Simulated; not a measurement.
This concerns the formation energy of ZrS2 (CdI2 type, P-3m1) from the elements. Reaction: 2 S (Fddd) + Zr (hcp) → ZrS2 (CdI2 type). Negative: the products are lower in energy. The value is per atom of the solid.

ZrS2 (CdI2 type, P-3m1), 3 atoms in the cell, k-point mesh 12×12×6 on the run's own vectors.
```cif
data_S2Zr
_chemical_formula_sum 'Zr1 S2'
_space_group_name_H-M_alt 'P 1'
_space_group_IT_number 1
_cell_length_a 3.63487
_cell_length_b 3.63487
_cell_length_c 5.72028
_cell_angle_alpha 90.000
_cell_angle_beta 90.000
_cell_angle_gamma 120.000
loop_
_space_group_symop_operation_xyz
  'x, y, z'
loop_
_atom_site_label
_atom_site_type_symbol
_atom_site_fract_x
_atom_site_fract_y
_atom_site_fract_z
_atom_site_occupancy
Zr1 Zr 0.00000 0.00000 0.00000 1
S1 S 0.66667 0.33333 0.74466 1
S2 S 0.33333 0.66667 0.25534 1
```

S (Fddd), 32 atoms in the cell, k-point mesh 4×4×4 on the run's own vectors. Conventional cell: a = 10.325 Å, b = 12.697 Å, c = 24.379 Å, α = β = γ = 90.00°.

Zr (hcp, P6₃/mmc), 2 atoms in the cell, k-point mesh 24×24×12 on the run's own vectors. Conventional cell: a = b = 3.183 Å, c = 5.121 Å, α = β = 90.00°, γ = 120.00°.

All numbers come from an electronic-structure code, plane waves with PAW, its PAW set soft_1, cutoff 500 eV. The structures are at rest with PBE+D3(BJ); other levels are single points on them, but for the rows marked own geometry. Neutral cells; Fermi-Dirac smearing of at most 0.10 eV in the solids, energies taken to zero width. The lattices are those relaxed with PBE+D3(BJ), so at other levels the solids can be strained, which adds to the spread. Larger cells are relaxed from a start prepared with the learned potential CHGNet, on a coarser mesh till forces fall under 0.03 eV/Å, which some starts already meet. Space groups of crystals are read within 0.01 Å. Nuclei at rest; no vibrational terms. Cells are local rest points, mostly with their start's symmetry.

**Question.** Give the value at the level r2SCAN+D4.

**Answer.** -1.80 eV/atom, for 2 S (Fddd) + Zr (hcp) → ZrS2 (CdI2 type).

**Question.** How does the value move with the functional?

**Answer.** 
```json
[
 {"Method": "r2SCAN+D4 (own geometry)", "value (eV/atom)": "-1.81", "less r2SCAN+D4": "-0.01"}
]
```

The levels shown span only 0.01 eV/atom, too little to tell them apart.
